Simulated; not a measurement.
Consider a 40-atom cell of (Sr,Ba)TiO3 started in the perovskite structure, site fractions Sr 0.625, Ba 0.375, short-range order -0.60 in the first shell of the mixed sites (0 is random, a negative value favours unlike neighbours), space group Cm at the end. Its start:

```yaml
crystal:
  lattice:
    - [7.98706, 0.00626, 0.00930]
    - [0.00626, 7.97912, 0.00689]
    - [0.00928, 0.00689, 8.01373]
  atoms:
    - { symbol: Sr, position: [0.00749, 0.00387, 0.00856] }
    - { symbol: Ba, position: [0.00460, 0.00256, 0.50466] }
    - { symbol: Ba, position: [0.00419, 0.50190, 0.00470] }
    - { symbol: Sr, position: [0.00786, 0.50470, 0.50619] }
    - { symbol: Ba, position: [0.50429, 0.00223, 0.00455] }
    - { symbol: Sr, position: [0.50662, 0.00564, 0.50662] }
    - { symbol: Sr, position: [0.50738, 0.50452, 0.00817] }
    - { symbol: Sr, position: [0.50753, 0.50567, 0.50768] }
    - { symbol: Ti, position: [0.25967, 0.25633, 0.26003] }
    - { symbol: Ti, position: [0.25937, 0.25812, 0.75682] }
    - { symbol: Ti, position: [0.25971, 0.75311, 0.26046] }
    - { symbol: Ti, position: [0.25952, 0.75520, 0.75757] }
    - { symbol: Ti, position: [0.75640, 0.25692, 0.26048] }
    - { symbol: Ti, position: [0.75666, 0.25695, 0.75753] }
    - { symbol: Ti, position: [0.75710, 0.75411, 0.25956] }
    - { symbol: Ti, position: [0.75707, 0.75466, 0.75667] }
    - { symbol: O, position: [0.24893, 0.24669, 0.99279] }
    - { symbol: O, position: [0.25073, 0.24713, 0.49410] }
    - { symbol: O, position: [0.24937, 0.74458, 0.99313] }
    - { symbol: O, position: [0.25016, 0.74126, 0.49404] }
    - { symbol: O, position: [0.74643, 0.24794, 0.99268] }
    - { symbol: O, position: [0.74399, 0.24892, 0.49378] }
    - { symbol: O, position: [0.74635, 0.74463, 0.99333] }
    - { symbol: O, position: [0.74359, 0.74146, 0.49420] }
    - { symbol: O, position: [0.24707, 0.99296, 0.24548] }
    - { symbol: O, position: [0.25025, 0.99319, 0.74568] }
    - { symbol: O, position: [0.24988, 0.49371, 0.24873] }
    - { symbol: O, position: [0.24892, 0.49442, 0.74048] }
    - { symbol: O, position: [0.74677, 0.99336, 0.24858] }
    - { symbol: O, position: [0.74466, 0.99352, 0.74227] }
    - { symbol: O, position: [0.74277, 0.49418, 0.24734] }
    - { symbol: O, position: [0.74380, 0.49408, 0.74238] }
    - { symbol: O, position: [0.99528, 0.24571, 0.24595] }
    - { symbol: O, position: [0.99542, 0.24774, 0.74533] }
    - { symbol: O, position: [0.99489, 0.74402, 0.24855] }
    - { symbol: O, position: [0.99509, 0.74349, 0.74310] }
    - { symbol: O, position: [0.49635, 0.24752, 0.24855] }
    - { symbol: O, position: [0.49599, 0.24776, 0.74053] }
    - { symbol: O, position: [0.49581, 0.74109, 0.24781] }
    - { symbol: O, position: [0.49620, 0.74171, 0.74242] }
```

These are PBE (plane waves to 420 eV, PAW) values and carry that method's errors. No spin–orbit coupling; the runs are not spin-polarised; PBE gaps are too small against experiment. Its k-point mesh 3×3×3, Fermi–Dirac width 0.01 eV.

### Question
Predict the alloy's volume, bond lengths and gap.

### Answer
| Property | Value |
|---|---|
| volume per atom | 12.70 Å³ |
| O–Sr bonds | 2.818 Å on average, from 2.672 to 2.997 (60) |
| O–Ti bonds | 2.000 Å on average, from 1.871 to 2.143 (48) |
| Sr–Ti bonds | 3.451 Å on average, from 3.417 to 3.501 (40) |
| Ba–O bonds | 2.834 Å on average, from 2.754 to 2.951 (36) |
| PBE gap over the mesh and listed points off it | 2.34 eV |
